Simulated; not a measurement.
## CdI2 (P6₃mc, No. 186, 6 atoms in the cell; start mp-28248; a measured phase of this formula has another space group)

Computed with PBE0 (plane waves, PAW).

Numerical settings: plane-wave cutoff 500 eV, 6×6×2 k mesh (along the axes of the cell as run), gaussian smearing 0.02 eV, scalar-relativistic PAW data made under PBE.

Cell (relaxed with PBEsol):

```cif
data_Cd2I4
_chemical_formula_sum 'Cd2 I4'
_space_group_name_H-M_alt 'P63mc'
_space_group_IT_number 186
_space_group_name_Hall 'P 6c -2c'
_cell_length_a 4.22123
_cell_length_b 4.22123
_cell_length_c 13.93844
_cell_angle_alpha 90.000
_cell_angle_beta 90.000
_cell_angle_gamma 120.000
loop_
_atom_site_label
_atom_site_type_symbol
_atom_site_symmetry_multiplicity
_atom_site_Wyckoff_symbol
_atom_site_fract_x
_atom_site_fract_y
_atom_site_fract_z
_atom_site_occupancy
Cd1 Cd 2 b 0.66667 0.33333 0.00000 1
I1 I 2 a 0.00000 0.00000 0.12222 1
I2 I 2 b 0.66667 0.33333 0.37779 1
```

For CdI2 (P6₃mc, No. 186, 6 atoms in the cell; start mp-28248; a measured phase of this formula has another space group), the band gap is 3.91 eV (on the SCF k mesh).

Note: cell and atoms aren't relaxed at this level (largest force component 0.09 eV/Å, pressure 1.4 GPa); the cell has widely spaced layers and the level no dispersion term, so their spacing and the moduli can rest on weak binding.

Spin–orbit coupling is not included; with these elements it can move the gap by several tenths of an eV or more.

It cost very roughly 7 core-minutes of CPU time.

A start named mp-… is a Materials Project structure, which need not be a measured phase.
